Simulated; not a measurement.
The reference is a 14-atom supercell of LaB₆ (space group Pm-3m, No. 221; a = 4.155 Å) at its relaxed geometry.

Level of theory: PBE (plane waves to 420 eV, PAW, spin-orbit coupling left out).

Base values:

| Quantity | Result |
|---|---|
| Mean distance from the defect site to its nearest host atoms | 1.66 Å |

Modification: one B atom is replaced by Be, atoms relaxed at fixed cell, starting from a slightly rattled geometry.

What happens to the mean distance from the defect site to its nearest host atoms and largest displacement of a host atom from its site in the perfect cell?

The mean distance from the defect site to its nearest host atoms goes up by 0.045 Å, from 1.66 Å to 1.71 Å; the largest displacement of a host atom from its site in the perfect cell amounts to 0.09 Å.

The cell is small, so the values are those of an ordered compound at a high defect concentration; dilute-limit values will differ. The final runs are not spin-polarised. An odd electron count without spin: La2BeB11 and LaB6. The defect cell is not spin-polarised.

The program is a first-principles code.
